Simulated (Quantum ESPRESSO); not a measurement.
**A self-consistent single point of ZrO2 (P2_1/c, 12 atoms in the cell) with Quantum ESPRESSO**

Computed with PBE, GBRV 1.5 ultrasoft (PBE) pseudopotentials (plane waves; Quantum ESPRESSO 7.5).

Input as run:

```fortran
&control
   calculation = 'scf',
   prefix = 'pwscf',
   outdir = './out',
   pseudo_dir = './',
   tprnfor = .true.,
   tstress = .true.,
/
&system
   ibrav = 0,
   nat = 12,
   ntyp = 2,
   ecutwfc = 40,
   ecutrho = 320,
   occupations = 'fixed',
   nbnd = 52,
/
&electrons
   conv_thr = 1.0d-9,
   mixing_beta = 0.7,
/
ATOMIC_SPECIES
Zr    91.2240  zr_pbe_v1.uspp.F.UPF
O     15.9990  o_pbe_v1.2.uspp.F.UPF
CELL_PARAMETERS angstrom
   5.23696900     0.00000000     0.00000000
   0.00000000     5.31228300     0.00000000
  -0.88793400     0.00000000     5.34221900
ATOMIC_POSITIONS angstrom
Zr    3.08811906    5.08837027    4.22248990
Zr    1.26091594    0.22391273    1.11972910
Zr    0.81694894    2.43222877    3.79083860
Zr    3.53208606    2.88005423    1.55138040
O    -0.38681472    0.88337954    4.50792466
O     4.73584972    4.42890346    0.83429434
O     4.29188272    3.53952104    3.50540384
O     0.05715228    1.77276196    1.83681516
O     2.86499704    1.36748789    0.11432349
O     1.48403796    3.94479511    5.22789551
O     1.92800496    4.02362939    2.55678601
O     2.42103004    1.28865361    2.78543299
K_POINTS automatic
3 3 3  0 0 0
```

Output, abridged:

```
     Message from routine setup:
     using ibrav=0 with symmetry is DISCOURAGED, use correct ibrav instead
     G-vector sticks info
     --------------------
     sticks:   dense  smooth     PW     G-vecs:    dense   smooth      PW
     Sum        2537    1267    353                96913    34249    5111

     bravais-lattice index     =            0
     lattice parameter (alat)  =       9.8964  a.u.
     unit-cell volume          =    1002.9505 (a.u.)^3
     number of atoms/cell      =           12
     number of atomic types    =            2
     number of electrons       =        96.00
     number of Kohn-Sham states=           52
     kinetic-energy cutoff     =      40.0000  Ry
     charge density cutoff     =     320.0000  Ry
     scf convergence threshold =      1.0E-09
     mixing beta               =       0.7000
     number of iterations used =            8  plain     mixing
     Exchange-correlation= SLA  PW   PBE  PBE
                           (   1   4   3   4   0   0   0)

     crystal axes: (cart. coord. in units of alat)
               a(1) = (   1.000000   0.000000   0.000000 )
               a(2) = (   0.000000   1.014381   0.000000 )
               a(3) = (  -0.169551   0.000000   1.020098 )

     reciprocal axes: (cart. coord. in units 2 pi/alat)
               b(1) = (  1.000000 -0.000000  0.166211 )
               b(2) = (  0.000000  0.985823 -0.000000 )
               b(3) = (  0.000000  0.000000  0.980298 )

     ./zr_pbe_v1.uspp.F.UPF
     Pseudo is Ultrasoft + core correction, Zval = 12.0
     Using radial grid of  887 points,  6 beta functions with:
     Q(r) pseudized with  6 coefficients,  rinner =    1.200   1.200   1.200
                                                       1.200   1.200

     ./o_pbe_v1.2.uspp.F.UPF
     Pseudo is Ultrasoft + core correction, Zval =  6.0
     Using radial grid of  737 points,  5 beta functions with:
   [... lines left out ...]
        12        O      tau(  12) = (   0.4622960   0.2460686   0.5318788  )

     number of k points=    10
                       cart. coord. in units 2pi/alat
        k(    1) = (   0.0000000   0.0000000   0.0000000), wk =   0.0740741
        k(    2) = (   0.0000000   0.0000000   0.3267661), wk =   0.1481481
        k(    3) = (   0.0000000   0.3286076   0.0000000), wk =   0.1481481
        k(    4) = (   0.0000000   0.3286076   0.3267661), wk =   0.2962963
        k(    5) = (   0.3333333   0.0000000   0.0554036), wk =   0.1481481
        k(    6) = (   0.3333333   0.0000000   0.3821697), wk =   0.1481481
        k(    7) = (   0.3333333   0.0000000  -0.2713626), wk =   0.1481481
        k(    8) = (   0.3333333   0.3286076   0.0554036), wk =   0.2962963
        k(    9) = (   0.3333333   0.3286076   0.3821697), wk =   0.2962963
        k(   10) = (   0.3333333   0.3286076  -0.2713626), wk =   0.2962963

     Dense  grid:    96913 G-vectors     FFT dimensions: (  60,  60,  60)

     Smooth grid:    34249 G-vectors     FFT dimensions: (  40,  48,  48)

     Initial potential from superposition of free atoms

     starting charge      95.9914, renormalised to      96.0000

     negative rho (up, down):  2.451E-01 0.000E+00
     Self-consistent Calculation

     iteration #  1     ecut=    40.00 Ry     beta= 0.70
     Davidson diagonalization with overlap
     ethr =  1.00E-02,  avg # of iterations =  2.0

     negative rho (up, down):  2.555E-01 0.000E+00

     total energy              =    -654.48287843 Ry
     estimated scf accuracy    <       4.65188832 Ry

     iteration #  2     ecut=    40.00 Ry     beta= 0.70
     Davidson diagonalization with overlap
     ethr =  4.85E-03,  avg # of iterations =  5.0

     negative rho (up, down):  2.538E-01 0.000E+00

     total energy              =    -653.27150834 Ry
     estimated scf accuracy    <      17.20544374 Ry

     iteration #  3     ecut=    40.00 Ry     beta= 0.70
     Davidson diagonalization with overlap
     ethr =  4.85E-03,  avg # of iterations =  3.3

     negative rho (up, down):  2.548E-01 0.000E+00

     total energy              =    -656.83418774 Ry
     estimated scf accuracy    <       0.39484240 Ry

   [... 10 blocks of this kind left out ...]

     iteration # 14     ecut=    40.00 Ry     beta= 0.70
     Davidson diagonalization with overlap
     ethr =  2.17E-11,  avg # of iterations =  2.0

     negative rho (up, down):  2.621E-01 0.000E+00

     total energy              =    -656.86423581 Ry
     estimated scf accuracy    <          1.3E-09 Ry

     iteration # 15     ecut=    40.00 Ry     beta= 0.70
     Davidson diagonalization with overlap
     ethr =  1.31E-12,  avg # of iterations =  4.0

     negative rho (up, down):  2.621E-01 0.000E+00
     End of self-consistent calculation

          k = 0.0000 0.0000 0.0000 (  4291 PWs)   bands (ev):

   -38.0063 -37.9592 -37.9534 -37.9523 -16.4727 -16.4240 -16.4187 -16.1649
   -16.0848 -16.0443 -15.9997 -15.9701 -15.9356 -15.9250 -15.8770 -15.8157
    -7.5572  -6.6192  -6.4579  -6.4257  -5.9327  -5.9051  -5.7444  -5.6517
     5.0498   5.0759   5.5075   5.6061   5.6283   5.9755   6.6700   6.8397
     7.1054   7.2830   7.3582   7.4495   7.9667   8.0675   8.1038   8.1256
     8.2708   8.6963   8.7233   8.9974   9.2264   9.2909   9.5928   9.8238
    13.6688  13.9709  14.2520  14.4878

          k = 0.0000 0.0000 0.3268 (  4285 PWs)   bands (ev):

   -37.9941 -37.9698 -37.9537 -37.9536 -16.3936 -16.3521 -16.3057 -16.2275
   -16.1980 -16.0424 -15.9912 -15.9849 -15.9502 -15.9226 -15.9077 -15.8940
    -7.2071  -6.5565  -6.5231  -6.4349  -6.0119  -5.9412  -5.8931  -5.7441
     5.2894   5.5354   5.6362   5.8323   6.2243   6.3217   6.3905   6.6349
     6.6923   7.2353   7.3303   7.4298   7.6066   7.7215   7.9457   8.1279
     8.3659   8.4665   8.5920   8.8478   9.1633   9.2656   9.3159   9.4997
    13.7624  13.9648  14.0275  14.2747

   [... 8 blocks of this kind left out ...]

     highest occupied, lowest unoccupied level (ev):     9.8238   13.4131

!    total energy              =    -656.86423581 Ry
     estimated scf accuracy    <          6.9E-11 Ry

     The total energy is the sum of the following terms:
     one-electron contribution =    -146.11325340 Ry
     hartree contribution      =     126.82788337 Ry
     xc contribution           =    -129.84814977 Ry
     ewald contribution        =    -507.73071602 Ry

     convergence has been achieved in  15 iterations

     negative rho (up, down):  2.621E-01 0.000E+00

     Forces acting on atoms (cartesian axes, Ry/au):

     atom    1 type  1   force =     0.00762048   -0.00467285    0.00363750
     atom    2 type  1   force =    -0.00762048    0.00467285   -0.00363750
     atom    3 type  1   force =    -0.00762048   -0.00467285   -0.00363750
     atom    4 type  1   force =     0.00762048    0.00467285    0.00363750
     atom    5 type  2   force =     0.00042297    0.00060310    0.00310081
     atom    6 type  2   force =    -0.00042297   -0.00060310   -0.00310081
     atom    7 type  2   force =    -0.00042297    0.00060310   -0.00310081
     atom    8 type  2   force =     0.00042297   -0.00060310    0.00310081
     atom    9 type  2   force =    -0.00542317    0.00104205    0.00262576
     atom   10 type  2   force =     0.00542317   -0.00104205   -0.00262576
     atom   11 type  2   force =     0.00542317    0.00104205   -0.00262576
     atom   12 type  2   force =    -0.00542317   -0.00104205    0.00262576

     Total force =     0.023722     Total SCF correction =     0.000007

     negative rho (up, down):  2.621E-01 0.000E+00
          total   stress  (Ry/bohr**3)                   (kbar)     P=      -68.11
  -0.00047444   0.00000000  -0.00004416          -69.79        0.00       -6.50
   0.00000000  -0.00048171   0.00000000            0.00      -70.86        0.00
  -0.00004416   0.00000000  -0.00043287           -6.50        0.00      -63.68

   JOB DONE.
```

The run converged in 15 iterations.

The starting cell comes from a database of computed structures (which also holds hypothetical and non-ambient phases and stackings), without a prior relaxation at this level. Its lattice was rescaled by a random factor within 2.5 % of one. With a pressure of about -7 GPa the cell is away from its equilibrium volume at this level.

Cost on one core of a shared machine: roughly 40 s.
